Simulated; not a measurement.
**A computed series for hypothetical Pm-3n C: response to strain**

The reference is C (space group Pm-3n, No. 223; a = 3.8768 Å; a hypothetical phase, not in the database extracts checked). Axes: x, y, z lie along the cube axes.

Strains are applied to the cell and any free atomic positions relax; under biaxial strain the out-of-plane vector relaxes too.

All numbers come from DFT with PBE, PAW potentials and a 420 eV plane-wave cutoff, without spin polarisation or spin-orbit coupling.

Notes on the quantities. energy relative to the base: free energy F; pressure: mean of the normal stresses, compression positive.

```json
[
 {"change": "base", "volume per atom": "7.28 Å³", "energy relative to the base": "0 meV/atom", "pressure": "0.0 GPa", "space group": "Pm-3n (No. 223)"},
 {"change": "biaxial strain +0.60 %, plane normal [111], relaxed out of plane", "volume per atom": "4.99 Å³", "energy relative to the base": "-0.834 eV/atom", "pressure": "91.2 GPa", "space group": "R-3c (No. 167)"},
 {"change": "biaxial strain +2.28 %, plane normal [111], relaxed out of plane", "volume per atom": "5.09 Å³", "energy relative to the base": "-0.966 eV/atom", "pressure": "76.8 GPa", "space group": "R-3c (No. 167)"},
 {"change": "biaxial strain +3.52 %, plane normal [111], relaxed out of plane", "volume per atom": "5.18 Å³", "energy relative to the base": "-1.048 eV/atom", "pressure": "66.0 GPa", "space group": "R-3c (No. 167)"},
 {"change": "isotropic strain −0.36 %", "volume per atom": "7.20 Å³", "energy relative to the base": "+0.4 meV/atom", "pressure": "1.6 GPa", "space group": "Pm-3n (No. 223)"},
 {"change": "isotropic strain −0.32 %", "volume per atom": "7.21 Å³", "energy relative to the base": "+0.3 meV/atom", "pressure": "1.5 GPa", "space group": "Pm-3n (No. 223)"},
 {"change": "isotropic strain +0.57 %", "volume per atom": "7.41 Å³", "energy relative to the base": "+1.0 meV/atom", "pressure": "-2.5 GPa", "space group": "Pm-3n (No. 223)"},
 {"change": "uniaxial strain ε_zz = +5.63 %", "volume per atom": "7.69 Å³", "energy relative to the base": "-0.322 eV/atom", "pressure": "10.4 GPa", "space group": "P4_2/mmc (No. 131)"},
 {"change": "tensor shear ε_yz = −1.13 %", "volume per atom": "7.28 Å³", "energy relative to the base": "-1.814 eV/atom", "pressure": "22.2 GPa", "space group": "Cccm (No. 66)"}
]
```

Without a gap, meshes like the base's 12×12×12 leave anisotropic stresses uncertain by several tenths of a GPa, and small strain energies with them. No phonons were computed; the base and the isotropically strained cells are held in Pm-3n by symmetry. Under biaxial strain +0.60 %, plane normal [111], relaxed out of plane, biaxial strain +2.28 %, plane normal [111], relaxed out of plane and biaxial strain +3.52 %, plane normal [111], relaxed out of plane, and likewise under the uniaxial strain and the shear, the cell ends below the base's energy or with stress of the wrong sign: the atoms slid into a distortion or the cell is elastically unstable, so the base is not a stable minimum at this level.
